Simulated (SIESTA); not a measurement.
## Input and output of a self-consistent single point for RuAl (P1, 2 atoms in the cell) (SIESTA)

Method: GGA PBE, numerical atomic orbitals DZP, PseudoDojo PBE standard norm-conserving potentials (rewritten from UPF to PSML) run with SIESTA.

The input file:

```
# files in the folder: Al.psml Ru.psml (PseudoDojo PBE standard)
SystemName  RuAl
SystemLabel rual

NumberOfAtoms                2
NumberOfSpecies              2
%block ChemicalSpeciesLabel
  1 13 Al
  2 44 Ru
%endblock ChemicalSpeciesLabel
LatticeConstant              1.0 Ang
%block LatticeVectors
     2.990000000    0.000000000    0.000000000
     0.000000000    2.990000000    0.000000000
     0.000000000    0.000000000    2.990000000
%endblock LatticeVectors
AtomicCoordinatesFormat      Bohr
%block AtomicCoordinatesAndAtomicSpecies
     2.811235214    2.780260373    2.794538634  1
     0.013905342    0.044880183    0.030601923  2
%endblock AtomicCoordinatesAndAtomicSpecies

XC.functional                GGA
XC.authors                   PBE
PAO.BasisSize                DZP
PAO.EnergyShift              0.005 Ry
MeshCutoff                   300 Ry
%block kgrid.MonkhorstPack
    7   0   0  0.0
    0   7   0  0.0
    0   0   7  0.0
%endblock kgrid.MonkhorstPack
OccupationFunction           MP
OccupationMPOrder            0
ElectronicTemperature        50.0 meV

MaxSCFIterations             150
SCF.Mixer.Method             Pulay
SCF.Mixer.Weight             0.2
SCF.Mixer.History            8
SCF.DM.Tolerance             1.0E-04
Diag.ParallelOverK           true
WriteForces                  true
Charge.Mulliken              end
```

Output (repeated stretches shortened):

```
reinit: Reading from file input.fdf

reinit: System Name: RuAl
reinit: System Label: rual

coor:   Atomic-coordinates input format  =     Cartesian coordinates
coor:                                            (in Bohr units)

siesta: Atomic coordinates (Bohr) and species
siesta:      2.81124   2.78026   2.79454  1        1
siesta:      0.01391   0.04488   0.03060  2        2

siesta: System type = bulk

initatomlists: Number of atoms, orbitals, and projectors:      2    32    36

siesta: ******************** Simulation parameters ****************************
redata: Spin configuration                          = none
redata: Time-Reversal Symmetry                      = T
redata: Number of Atomic Species                    =        2
redata: Mesh Cutoff                                 =   300.0000 Ry
redata: Net charge of the system                    =     0.0000 |e|
redata: Min. number of SCF Iter                     =        0
redata: Max. number of SCF Iter                     =      150
redata: SCF convergence failure will abort job
redata: SCF mix quantity                            = Hamiltonian
redata: Mix DM or H after convergence               =   F
redata: Recompute H after scf cycle                 =   F
redata: Mix DM in first SCF step                    =   T
redata: No kicks to SCF
redata: DM Mixing Weight for Kicks                  =     0.5000
redata: Require Harris convergence for SCF          =   F
redata: Harris energy tolerance for SCF             =     0.000100 eV
redata: Require DM convergence for SCF              =   T
redata: DM tolerance for SCF                        =     0.000100
redata: Require EDM convergence for SCF             =   F
redata: EDM tolerance for SCF                       =     0.001000 eV
redata: Require H convergence for SCF               =   T
redata: Hamiltonian tolerance for SCF               =     0.001000 eV
   [... lines left out ...]
diag: Used triangular part                          = Lower
diag: Absolute tolerance                            =  0.100E-15
diag: Orthogonalization factor                      =  0.100E-05
diag: Memory factor                                 =  1.0000

superc: Internal auxiliary supercell:     7 x     7 x     7  =     343
superc: Number of atoms, orbitals, and projectors:    686  10976  12348

                        Single-point calculation

superc: Internal auxiliary supercell:     7 x     7 x     7  =     343
superc: Number of atoms, orbitals, and projectors:    686  10976  12348

outcell: Unit cell vectors (Ang):
        2.990000    0.000000    0.000000
        0.000000    2.990000    0.000000
        0.000000    0.000000    2.990000

outcell: Cell vector modules (Ang)   :    2.990000    2.990000    2.990000
outcell: Cell angles (23,13,12) (deg):     90.0000     90.0000     90.0000
outcell: Cell volume (Ang**3)        :     26.7309
new_DM -- step:     1
Initializing Density Matrix...

Attempting to read DM from file... Failed...
DM filled with atomic data:

InitMesh: MESH = 32 x 32 x 32 = 32768
InitMesh: Mesh cutoff (required, used) =   300.000   316.563 Ry

stepf: Methfessel-Paxton step function
       Using Hermite-Gauss polynomials of order  0
        iscf     Eharris(eV)        E_KS(eV)     FreeEng(eV)     dDmax    Ef(eV) dHmax(eV)
   scf:    1    -2783.978671    -2809.368547    -2809.370372  1.319477 -4.503058 12.231190
   scf:    2    -2816.652041    -2813.963677    -2813.968740  0.169772 -5.849929  3.552484
   scf:    3    -2814.360438    -2814.357724    -2814.361270  0.087244 -6.290880  0.298797
   scf:    4    -2814.233076    -2814.328615    -2814.332740  0.037981 -6.119205  1.137009
   scf:    5    -2814.390808    -2814.368892    -2814.372857  0.026663 -6.223348  0.264610
   scf:    6    -2814.372131    -2814.371345    -2814.375260  0.005788 -6.257050  0.012211
   scf:    7    -2814.371058    -2814.371229    -2814.375156  0.000908 -6.252230  0.055966
   scf:    8    -2814.371403    -2814.371352    -2814.375264  0.001082 -6.259912  0.003584
   scf:    9    -2814.371355    -2814.371354    -2814.375265  0.000109 -6.260601  0.001695
   scf:   10    -2814.371353    -2814.371353    -2814.375265  0.000033 -6.260403  0.000250
SCF Convergence by DM+H criterion
max |DM_out - DM_in|         :     0.0000325955
max |H_out - H_in|      (eV) :     0.0002495687
SCF cycle converged after 10 iterations

Using DM_out to compute the final energy and forces

siesta: E_KS(eV) =            -2814.3714

siesta: E_KS - E_eggbox =     -2814.3714

siesta: Atomic forces (eV/Ang):
     1    0.126185    0.404837    0.278423
     2   -0.130616   -0.416435   -0.287661
   Tot   -0.004432   -0.011598   -0.009238
   Max    0.416435
   Res    0.297367    sqrt( Sum f_i^2 / 3N )
   Max    0.416435    constrained

Stress tensor Voigt[x,y,z,yz,xz,xy] (kbar):      -41.27      -37.66      -39.46       -2.33       -1.01       -1.16
(Free)E + p*V (eV/cell)    -2813.7169
Target enthalpy (eV/cell)    -2814.3753

siesta: Program's energy decomposition (eV):
siesta: Ebs     =      -546.336220
siesta: Eions   =      4348.665164
siesta: Ena     =       860.011059
siesta: Ekin    =       916.827869
siesta: Enl     =       219.909853
siesta: Eso     =         0.000000
siesta: Edftu   =         0.000000
siesta: DEna    =        33.149242
siesta: DUscf   =         0.871088
siesta: DUext   =         0.000000
siesta: Ex      =      -463.005746
siesta: Ec      =       -33.469554
siesta: Exc     =      -496.475300
siesta: Eharris =     -2814.371353
siesta: Etot    =     -2814.371353
siesta: FreeEng =     -2814.375265

siesta: Atomic forces (eV/Ang):
siesta:      1    0.126185    0.404837    0.278423
siesta:      2   -0.130616   -0.416435   -0.287661
siesta: ----------------------------------------
siesta:    Tot   -0.004432   -0.011598   -0.009238

siesta: Stress tensor (static) (eV/Ang**3):
siesta:    -0.025758   -0.000725   -0.000629
siesta:    -0.000725   -0.023503   -0.001452
siesta:    -0.000629   -0.001452   -0.024630

siesta: Cell volume =         26.730899 Ang**3

siesta: Pressure (static):
siesta:                Solid            Molecule  Units
siesta:           0.00026826          0.00010549  Ry/Bohr**3
siesta:           0.02463011          0.00968553  eV/Ang**3
siesta:          39.46178740         15.51793301  kBar

mulliken: Atomic and Orbital Populations:

Species: Al
Atom  Qatom  Qorb
               3s      3s      3py     3pz     3px     3py     3pz     3px
               3Pdxy   3Pdyz   3Pdz2   3Pdxz   3Pdx2-y2
   1  2.811   0.745   0.265  -0.344  -0.344  -0.343   0.683   0.683   0.683
              0.142   0.142   0.179   0.142   0.179

Species: Ru
Atom  Qatom  Qorb
               4s      5s      5s      4py     4pz     4px     5py     5pz
               5px     4dxy    4dyz    4dz2    4dxz    4dx2-y2 4dxy    4dyz
               4dz2    4dxz    4dx2-y2
   2 16.189   1.888   0.005   0.363   1.955   1.955   1.955   0.276   0.277
              0.277   1.622   1.622   1.366   1.622   1.366  -0.059  -0.060

             -0.091  -0.059  -0.091

mulliken: Qtot =       19.000

Mulliken Atomic Populations:
Atom #   charge [q] valence [e]  Species
     1     0.189273    2.810727  Al
     2    -0.189273   16.189273  Ru
 Total    -0.000000
```

The run converged in 10 iterations.

The starting cell has typed, rounded lattice constants, without a prior relaxation at this level. Its atoms were displaced at random from the sites of space group no. 221. Spin polarisation is off. Values carry the incompleteness of an atom-centred basis. With a pressure of about 4 GPa the cell is away from its equilibrium volume at this level.

Cost on one core of a shared machine: roughly 70 s.
